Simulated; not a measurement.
## How the smallest direct gap on the k points sampled of PbI2 (R-3m, No. 166) moves with the method

No measured value is used here.

| level (code) | value (eV) | cell (Å³/atom) |
|---|---|---|
| LDA | 1.94 | 39.53 |
| PBEsol | 2.19 | 42.58 |
| r²SCAN | 2.78 | 45.43 |
| dielectric-dependent PBEsol hybrid | 3.09 | 42.55 |
| PBE0 | 3.64 | 42.55 |

Computed values are for a static lattice. Spin–orbit coupling is included only where a level's name says +SOC; with heavier elements it mostly lowers gaps and can invert bands.  LDA: LDA has no dispersion term either, though it tends to give short spacings of layers, chains or molecules. PBEsol, r²SCAN, dielectric-dependent PBEsol hybrid, PBE0: the cell comes from a level without a dispersion term, which matters for the spacing of layers, chains or molecules. r²SCAN: for a layered or molecular solid the relaxed cell lies over 5 % above the published volume, where the minimum can be shallow. Values are at the level's own equilibrium cell; dielectric-dependent PBEsol hybrid at the PBEsol cell; PBE0 at the PBEsol cell. Cutoffs and k meshes differ between the levels. The program's density-functional and Hartree–Fock values are scalar-relativistic unless marked +SOC, with PAW data made under PBE.

The program is a first-principles code.
